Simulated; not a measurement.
Adsorption energy and surface dipole of H on the unreconstructed (110) surface of CoAl (top plane Al + Co), one in a 2x2 cell, started at the site 'top Al', worked from the runs' numbers; total energies count from the potentials' own zero.

All values below come from RPBE, at the PBE geometry (plane waves to 420 eV, PAW).

Slab: 33 atoms, 6.3 Å thick at the start under the adsorbate (thin: gaps and levels are the slab's own); k 5x4x1, smearing 0.1 eV, dipole-corrected; single point; on the structure that PBE left; no spin, no spin-orbit, no U, no dispersion correction.

```json
[
 {"quantity": "slab with the adsorbate", "value": "-90765.249 eV"},
 {"quantity": "clean slab, same cell and mesh", "value": "-90750.117 eV"},
 {"quantity": "reference, ½ H2(g)", "value": "-16.036 eV"},
 {"quantity": "area of the cell", "value": "46.01 Å²"},
 {"quantity": "shift of the top vacuum level on adsorption", "value": "0.144 eV"}
]
```

Task: What is the adsorption energy against this reference?

Result: E(slab + adsorbate) − E(slab) − E(reference) = 0.90 eV, so the adsorbate is less stable at this site than in the reference (symmetry kept H right on top of Al, so other sites may bind it more strongly), at a coverage of 2.17 a nm².

Task: What dipole does the adsorbate add along the outward normal (Helmholtz relation, ε₀ = 0.005526 e/(V·Å))?

Result: p = −ε₀·A·ΔV = -0.037 e·Å = -0.18 D; its negative end points to the vacuum, which raises the vacuum level.
